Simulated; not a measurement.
Levels about the gap of amorphous Si₃₄N₃₆ (70 atoms in a cell of 839 Å³, 2.89 g/cm³; zone centre alone, so wide bands show as single levels with stretches between that a denser mesh fills), at the geometry that PBE relaxed, where it gives -0.1 GPa on a denser mesh. The participation number counts the atoms over which a state spreads; weights are charges in smoothed Voronoi cells. The levels come from a single point, so bond lengths are those of that geometry. Method of the levels: PBE, scalar-relativistic without spin-orbit coupling. Sampling: the zone centre alone; Fermi-Dirac width 0.02 eV; no spin polarisation. The usual formal charges leave 28 electrons over, so the level spacing at the Fermi energy parts defect or band states and needn't be the band gap. At PBE the levels at both edges of the gap are more localised than most of those further away (band-tail or defect states).

Preparation: random packing, a CHGNet melt and quench, and a DFT relaxation. N atoms were pushed apart under 1.9 Å during the dynamics, to hinder bonds among them. It is the lowest in DFT energy of 2 quenches. It is a model cell: composition and starting density were chosen by hand, and all elements were melted together. No dispersion term was used. A short ab initio anneal came between quench and relaxation. Its density started from a set value of 2.98 and ended at 2.89 g/cm³. Cooling (nominally 300 K/ps over its main leg) ran many orders faster than in experiment, which tends to leave more defects and strain. A cell of this size samples the disorder only roughly. The volume was free in the relaxation, at fixed shape. Stress components on the final sampling reach 5.6 GPa. On a 2×2×2 Γ-centred mesh force components of up to 0.16 eV/Å stay, since the relaxation ran on the zone centre alone.

```tsv
E - E(highest filled), eV	filling	participation number	largest on	weight N	weight Si
-0.79	filled	14.6	N, 2 neighbours	0.74	0.26
-0.77	filled	19.1	N, 2 neighbours	0.76	0.24
-0.55	filled	15.8	N, 2 neighbours	0.72	0.28
-0.44	filled	22.1	N, 3 neighbours	0.53	0.47
-0.32	filled	25.3	N, 3 neighbours	0.63	0.37
-0.12	filled	10.7	Si, 4 neighbours	0.37	0.63
0.00	filled	9.9	Si, 3 neighbours	0.48	0.52
1.36	empty	11.3	Si, 4 neighbours	0.30	0.70
1.78	empty	19.9	Si, 4 neighbours	0.35	0.65
2.00	empty	24.3	Si, 4 neighbours	0.32	0.68
2.27	empty	27.8	Si, 4 neighbours	0.38	0.62
2.39	empty	17.0	Si, 4 neighbours	0.34	0.66
2.49	empty	22.7	Si, 4 neighbours	0.37	0.63
2.83	empty	41.9	Si, 4 neighbours	0.37	0.63
```

Most localised among these is the filled level at +0.00 eV, on a Si atom, which has 3 neighbours (N 1.85 Å, N 1.88 Å, N 1.93 Å).
